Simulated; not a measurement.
TiS2 (P-3m1, No. 164, 3 atoms in the cell; start mp-558110) was calculated with PBE-D3(BJ) (PAW).

Rigid layers of the crystal as relaxed at this level are moved apart:

```json
[
 {"run": "1", "k mesh": "10×10×4", "layer repeat (Å)": "8.3105", "energy against free layers (meV/Å²)": "-6.02", "gap on the mesh (eV)": "0.000"},
 {"run": "2", "k mesh": "10×10×4", "layer repeat (Å)": "8.5105", "energy against free layers (meV/Å²)": "-5.30", "gap on the mesh (eV)": "0.000"},
 {"run": "3", "k mesh": "10×10×4", "layer repeat (Å)": "8.9105", "energy against free layers (meV/Å²)": "-4.14", "gap on the mesh (eV)": "0.000"},
 {"run": "4", "k mesh": "10×10×4", "layer repeat (Å)": "9.5105", "energy against free layers (meV/Å²)": "-2.93", "gap on the mesh (eV)": "0.000"},
 {"run": "5", "k mesh": "10×10×2", "layer repeat (Å)": "11.51", "energy against free layers (meV/Å²)": "-1.08", "gap on the mesh (eV)": "0.000"}
]
```

The energy still falls towards the shortest repeat shown, 8.31 Å, so these points cover only the stretched side of the binding curve. The equilibrium repeat is shorter and the full binding stronger than any value here.

A start named mp-… is a Materials Project structure, which need not be a measured phase.
